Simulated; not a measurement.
**A self-consistent single point of GeTe (P1, 2 atoms in the cell) with the unnamed code**

Level of theory: HSE06, PAW files made with PBE (plane waves; the unnamed code).

This input was run:

Unnamed-code input:
```yaml
# GeTe
crystal:
  lattice:
    - [2.094495, 1.209257, 3.679027]
    - [-2.094495, 1.209257, 3.679027]
    - [0.000000, -2.418515, 3.679027]
  atoms:
    - { symbol: Ge, position: [0.984722, 1.000290, 0.996425] }
    - { symbol: Te, position: [0.536285, 0.520717, 0.524582] }
basis:
  ecutwfc: 420.0 eV
kpoints:
  mp_grid: { grid: [5, 5, 5] }
hamiltonian:
  xc: hse06
  pseudopotentials: { paw: { folder: ./paw }, kind: paw }
scf:
  occupations: { method: fixed }
output:
  forces: true
  eigenvalues: true
  stress: true
```

Output, abridged:

```
WARN output.stress: scf.convergence.dr2_threshold = 1e-7 eV (the SCF's general default) is looser than the 2e-10 eV advised for a printed stress (1e-10 eV for …
WARN output.stress: scf.exx.energy_threshold = 1e-6 eV is looser than the 2e-8 eV advised for a stress under a hybrid functional (1e-8 eV for each atom of the …
WARN dft: RAYON_NUM_THREADS=1 ignored (pool sized by the plan → 1); use --threads N
Pseudopotentials: kind: paw
Pseudopotential: Ge, paw, valence charge 14
Pseudopotential: Te, paw, valence charge 16
davidson cushion auto → on  (no smearing: the cushion is to keep the highest requested band from converging to the state above it …
Crystal: 2 atoms, lattice volume = 55.909 Å³
Basis set: ecut = 420 eV, 1087 PW (Γ), exchange–correlation on 60×60×60 points (8 copies of the dense FFT grid, shifted against one another)
Bands: 19, of which v1, the nominal top of the filled ones, is band 15 counted from 1 (14 counted from 0)
Symmetry: 1 space group operations
Space group: P1 (ITA 1), of the structure as read, at distance tolerance 3.8e-5 Å
k-points: 63 of 125 (time reversal used)
PAW frozen core: Ge, regenerated for the run's functional, and the local potential with it
PAW frozen core: Te, regenerated for the run's functional, and the local potential with it
Initial density: superposition of atomic densities (chi_scale 0.1, normalization cell, long waves kept (reshape's long-wave potential 0.00 eV rms))
Initial wavefunctions: pseudopotential atomic-orbital guess
Eigensolver: davidson
Functional: x = pbe(κ = 0.804, μ = 0.2195149727645171), c = pbe(β = 0.06672455060314922), warm-up for x = pbe(κ = 0.804, μ = 0.2195149727645171) + 0.25 (exact − pbe) at short range (hse, ω = 0.20786987370883472 Å⁻¹), c = pbe(β = [...]
iter 1 solved again at ethr=2.66e-4 eV; its pass at ethr=1.00e-1 eV (dr2=7.98e-2 eV) is discarded
   [... inner SCF lines left out ...]
SCF 1 stopped early in 5 iterations: F = -11275.243629 eV  dr2 = 1.06e-5
Functional: x = pbe(κ = 0.804, μ = 0.2195149727645171) + 0.25 (exact − pbe) at short range (hse, ω = 0.20786987370883472 Å⁻¹), c = pbe(β = 0.06672455060314922); HSE06 as pw.x's `hse` composes it (authors' and Libxc's form: `xc: wpbeh`)
Exchange kernel: α = 0.2500, screened, ω = 0.2079 Å⁻¹, Wigner–Seitz truncation, v(0) = 1045.5748 eV·Å³, q-mesh 5×5×5, nearest image of the exchange supercell L = 20.94 Å, pair-density grid 18×18×18, without the augmentation charges, whose exchange [...]
SCF 2 stopped early in 6 iterations: F = -11280.413174 eV  dr2 = 2.29e-6
hybrid outer 1: dexx = +8.089e-3 eV, tail = 5.95e-5 eV
Exchange kernel: α = 0.2500, screened, ω = 0.2079 Å⁻¹, Wigner–Seitz truncation, v(0) = 1045.5748 eV·Å³, q-mesh 5×5×5, nearest image of the exchange supercell L = 20.94 Å, pair-density grid 18×18×18, without the augmentation charges, whose exchange [...]
SCF 3 converged in 7 iterations: F = -11280.413007 eV  dr2 = 1.06e-10
hybrid outer 2: dexx = +9.248e-7 eV, tail = 2.97e-8 eV, Δε = 3.29e-3 eV (about 1.13e-4 eV left of the loop's levels), ΔF = 1.09e-2 eV/Å (tail 1.74e-3)
Exchange kernel: α = 0.2500, screened, ω = 0.2079 Å⁻¹, Wigner–Seitz truncation, v(0) = 1045.5748 eV·Å³, q-mesh 5×5×5, nearest image of the exchange supercell L = 20.94 Å, pair-density grid 18×18×18, without the augmentation charges, whose exchange [...]
SCF 4 converged in 2 iterations: F = -11280.413007 eV  dr2 = 1.63e-10
hybrid outer 3: dexx = +4.627e-10 eV, tail = 5.47e-10 eV, Δε = 6.36e-5 eV (about 1.55e-5 eV left of the loop's levels), ΔF = 3.02e-4 eV/Å (tail 2.62e-4)
hybrid SCF converged: 3 outer / 15 inner (+5 warm-up), last move |dexx| = 4.63e-10 eV, tail = 5.47e-10 eV
Stability not checked (fock_operator)
Free energy (F): -11280.413007 eV
Frozen-core exchange: fock
Harris-Foulkes:  -11280.413007 eV  (|F-HF|=3.64e-11)
Internal energy: -11280.413007 eV  (E = F + TS)
E sigma→0 (E₀):  -11280.413007 eV
Fermi energy:    8.612703 eV
--- Per-component energies (eV) ---
  E_band       = -478.852419
  E_kinetic    = 261.281387
  E_local      = -3741.445376  (includes V_loc(G=0)·N_el)
  E_nonlocal   = 274.867921
  E_hartree    = 1820.209827
  E_xc         = -156.517277
  E_vxc        = -134.200133  (∫ρ·V_xc dr)
  E_exx        = -99.198650  (= α·E_x^exact, valence–valence)
  E_paw        = -6620.287859  (= ΣΔE_a)
  E_vpaw       = -581.378733  (= ΣTr[D̂ρ^β])
  E_aug_tail   = 0.000104  (compensation charges beyond the density's cutoff)
  E_ewald      = -3018.777019
  E_core_change = -0.546066  (= ΣΔE_core)
  E_smearing   = -0.000000  (= −TS)
  E_closure    = -0.000000  (closes the sum)
  Σ components = -11280.413007   (vs F -11280.413007, Δ=-1.82e-12)
--- Forces (eV/Å), atoms counted from 1 ---
  atom   1  Ge     0.09202607     0.01835556    -0.17298106
  atom   2  Te    -0.09202849    -0.01835623     0.17297375
  max |Σ_I F_I| component: 7.31e-6 eV/Å
--- Stress (GPa, compression-positive) ---
       -0.492393      -0.070349       0.627905
       -0.070349      -0.530595       0.164051
        0.627905       0.164051      -1.055648
  P = ⅓ Tr σ = -0.6929 GPa (-6.929 kbar)
  The stress holds the Pulay correction. Without it, at fixed plane waves, as pw.x and ABINIT print it: P = -0.7225 GPa
--- Band table (eV; the first three rows and the last of 63) ---
  k-point 0: bands = ["-30.8951", "-30.8923", "-30.8793", "-30.8731", "-30.8667", "-19.6060", "-19.5992", "-19.5903", "-19.5882", "-19.5810", "-5.8254", "3.2966", "6.4367", "6.6486", "6.8514", "11.7150", "12.2573", "12.6030", "15.0583"]
  k-point 1: bands = ["-30.8949", "-30.8917", "-30.8792", "-30.8731", "-30.8662", "-19.6063", "-19.5994", "-19.5907", "-19.5880", "-19.5805", "-5.3787", "1.6623", "6.3447", "6.6332", "7.4784", "10.9806", "11.4145", "11.6031", "14.6495"]
  k-point 2: bands = ["-30.8947", "-30.8906", "-30.8790", "-30.8733", "-30.8654", "-19.6070", "-19.5997", "-19.5913", "-19.5875", "-19.5797", "-4.2432", "-0.7436", "6.3907", "6.4863", "8.1988", "9.6461", "9.9510", "10.3343", "16.5592"]
  k-point 62: bands = ["-30.8938", "-30.8922", "-30.8785", "-30.8728", "-30.8651", "-19.6089", "-19.5979", "-19.5906", "-19.5877", "-19.5798", "-3.8840", "-0.7727", "4.2681", "5.9643", "7.1672", "10.7953", "11.0139", "12.9146", "15.9734"]
```

The run converged, with 20 iterations in all over 4 SCF loops.

The starting cell comes from a database of computed structures (which also holds hypothetical and non-ambient phases and stackings), without a prior relaxation at this level. Its atoms were displaced at random from the sites of space group no. 160. Spin-orbit coupling is off. The unnamed code's pressure includes its estimate of the finite-basis (Pulay) stress. Another mesh or the band path of this cell gives a smaller gap, so this value is not converged in the mesh.

Cost on one core of a shared machine: roughly 3 min.
